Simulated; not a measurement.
Start of a relaxation of a one-dimensional MgS body, 8 atoms a period:

```xyz
8
Lattice="13.5000 0.0000 0.0000 0.0000 13.5000 0.0000 0.0000 0.0000 4.9152" Properties=species:S:1:pos:R:3 pbc="T T T"
Mg     5.5212     5.5212     0.0000
S      5.5212     5.5212     2.4576
S      5.5212     7.9788     0.0000
Mg     5.5212     7.9788     2.4576
S      7.9788     5.5212     0.0000
Mg     7.9788     5.5212     2.4576
Mg     7.9788     7.9788     0.0000
S      7.9788     7.9788     2.4576
```

Calculation: PBE (plane waves to 420 eV, PAW). Mesh 1×1×62. No spin polarisation. One-dimensional cell, images about 11 Å apart. A hypothetical model. Fermi–Dirac width 0.02 eV. Atoms and the period are free, and the symmetry of the start is kept.

Problem. What does it relax into, and how much energy is released?

Solution. The free energy falls by 1.160 eV a period.

```xyz
8
Lattice="13.5000 0.0000 0.0000 0.0000 13.5000 0.0000 0.0000 0.0000 4.7854" Properties=species:S:1:pos:R:3 pbc="T T T"
Mg     5.6490     5.6490     0.0000
S      5.3287     5.3287     2.3927
S      5.3287     8.1713     0.0000
Mg     5.6490     7.8510     2.3927
S      8.1713     5.3287     0.0000
Mg     7.8510     5.6490     2.3927
Mg     7.8510     7.8510     0.0000
S      8.1713     8.1713     2.3927
```
